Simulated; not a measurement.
# HfS2: Ta on a Hf site, symmetric start

The reference is a 12-atom supercell of HfS$_{2}$ in the CdI2 type structure (space group P-3m1, No. 164; a = 3.6303 Å, c = 5.8790 Å; layered, stacked along the Cartesian z axis) at its relaxed geometry.

Perturbation: a neutral Ta on a Hf site, symmetric start, atoms relaxed at fixed cell.

The values are results of DFT with r2SCAN+rVV10, PAW potentials and a 500 eV plane-wave cutoff, without spin-orbit coupling, not measurements. Settings: 6×6×6 k-points, 0.01 eV Fermi–Dirac smearing.

```yaml
pressure: -2.4 GPa (base 0.0 GPa)
energy_gained_by_relaxation: 0.10 eV
largest_displacement_of_a_host_atom_from_its_site_in_the_perfect_cell: 0.05 Å
mean_distance_from_the_defect_site_to_its_nearest_host_atoms: 249 pm (base 254 pm)
```

The magnetic state is the one reached from the starting moments; the real material's order can differ, and small cells can't hold many antiferromagnetic ones. The cell is small, so the values are those of an ordered compound at a high defect concentration; dilute-limit values will differ. The mesh was chosen for an insulator and is coarse for the gapless case. The defect started on the symmetric site and kept its symmetry, so it may sit on a saddle. Seeded moments were not kept for Ta on a Hf site. The defect cell is spin-polarised and ends with 0.5 μB, a fractional moment that hangs on the mesh and smearing.
